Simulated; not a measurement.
Consider a (001) superlattice of 6 layers of SrS and 6 of YAs (both in the rock salt type), in-plane lattice that of SrS; the cell holds Sr6S6Y6As6.

The numbers are results of PBE (plane waves to 420 eV, PAW), not measurements. No spin–orbit coupling. Its k-point mesh 9×9×1, Fermi–Dirac width 0.05 eV.

Task: Predict its period.

Result: 
```
Property                                                                                                                                                                              Value
----------------------------------------------------------------------  -------------------------------------------------------------------------------------------------------------------
period                                                                                                                                                                              35.51 Å
in-plane lattice vector                                                                                                                                                             4.283 Å
strain of bulk YAs held on this lattice, in plane and along the normal                                                                                                +3.98 %, then -1.09 %
band offsets                                                            not given, since the middle of a layer isn't like its bulk (the averaged potential bends, or planes rumple or pair)
```
